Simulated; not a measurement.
Base system: Bi in the A7 type structure (space group R-3m, No. 166; a = 4.533 Å, c = 11.654 Å (hexagonal axes)).

All numbers come from PBE-D3(BJ)/PAW, no spin-orbit coupling.

Before the change:

The band gap is zero.

Now apply this change: the atoms are rearranged into flat planes, without the double layers of A7 (the hypothetical C2/m cell below), and relaxed.

Starting cell:

```
Bi
1.0
   -2.34200     0.00000    -2.26661
   -2.34200     0.00000     2.26661
   -0.29669     6.51167     0.00000
Bi
2
Cartesian
 -2.68838   4.96721   0.00000
 -2.29231   1.54446   0.00000
```

Q: Estimate the effect on the band gap.

A: The band gap is still zero.

Q: How does this affect the energy relative to the base?

A: The energy rises by 0.02 eV/atom (to 0.01 eV only: unlike meshes or grids). This isn't the cost of restacking intact double layers, which the starting cell no longer has. The relaxation ended in Cmcm, with evenly spaced flat planes of atoms, 3.13 Å apart, and each Bi has six near neighbours at about 3.2 to 3.3 Å.

Spin-orbit coupling, missing from the scalar runs, can matter with Bi. Whether these cells are dynamically stable was not tested.
